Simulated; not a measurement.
Total g(r) from a molecular-dynamics run [in the run: mean pressure 0.7 GPa against a target of 0; Γ point only, which a denser mesh shifts by -0.1 GPa in pressure and 0.00 eV/Å in forces]. The numbers are results of r2SCAN (plane waves, PAW), not measurements.

```tsv
r (Å)	g(r)
1.02	0.00
1.14	0.00
1.26	0.00
1.38	0.00
1.50	0.00
1.62	0.03
1.74	0.54
1.86	1.84
1.98	2.33
2.10	1.78
2.22	1.04
2.34	0.46
2.46	0.23
2.58	0.51
2.70	1.40
2.82	2.31
2.94	2.21
3.06	1.22
3.18	0.56
3.30	0.57
3.42	0.85
3.54	0.97
3.66	0.75
3.78	0.50
3.90	0.44
4.02	0.55
```

Which system gave this curve?
A. GaP (zinc blende), crystal, 296 K
B. LiF (rock salt), crystal, 597 K
C. MgO (rock salt), crystal, 1549 K
D. Li (bcc), crystal, 413 K

B, LiF (rock salt), crystal, 597 K
